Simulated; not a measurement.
```cif
data_Sc2
_chemical_formula_sum 'Sc2'
_space_group_name_H-M_alt 'P 1'
_space_group_IT_number 1
_cell_length_a 3.19673
_cell_length_b 3.19673
_cell_length_c 4.95282
_cell_angle_alpha 90.000
_cell_angle_beta 90.000
_cell_angle_gamma 120.000
loop_
_space_group_symop_operation_xyz
  'x, y, z'
loop_
_atom_site_label
_atom_site_type_symbol
_atom_site_fract_x
_atom_site_fract_y
_atom_site_fract_z
_atom_site_occupancy
Sc1 Sc 0.33333 0.66667 0.75000 1
Sc2 Sc 0.66667 0.33333 0.25000 1
```

The pressure is 5 GPa. The structure is held there; whether it is the stable one at that pressure was not tested.

Question: What linear thermal expansion coefficients do the quasi-harmonic free energy on DFT at the PBEsol level give at 200 K, and what isobaric heat capacity per mole of formula units and Grüneisen parameter?

Answer: α in the basal plane = 0.6 × 10⁻⁶ K⁻¹; α along c = 14.7 × 10⁻⁶ K⁻¹; C_P = 22.8 J/(mol K); γ = 0.67. Whether this phase is the stable one at each condition was not tested.

The PAW data sets were generated under PBE and serve the other functionals too.
